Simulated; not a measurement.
**MoSe2: element substitutions**

Take MoSe₂ in the 2H-MoS2 type structure (space group P6_3/mmc, No. 194; a = 3.277 Å, c = 12.731 Å; layered, stacked along the Cartesian z axis) as the base.

Each row replaces one element on all its sites; cell and atoms are relaxed.

Calculations: PBE-D3(BJ) (PAW, no SOC), earlier PAW set.

Only one of these has no band gap. Which?
A) Se → Te
B) Mo → Re
C) Mo → W

B, Mo → Re. Computed: Mo → W: 0.87 eV; Mo → Re: zero; Se → Te: 0.60 eV

With Te and W present, leaving out spin-orbit coupling can change the band edges. Stability against distortions was not tested. As relaxed here, ReSe2 is a hypothetical phase, not in the database extracts checked. The final runs are not spin-polarised. ReSe2 has a high density of states at the Fermi level and may be magnetic at this level. The program warned that a D3 coordination switch lies within reach, so dispersion energies are less smooth here.
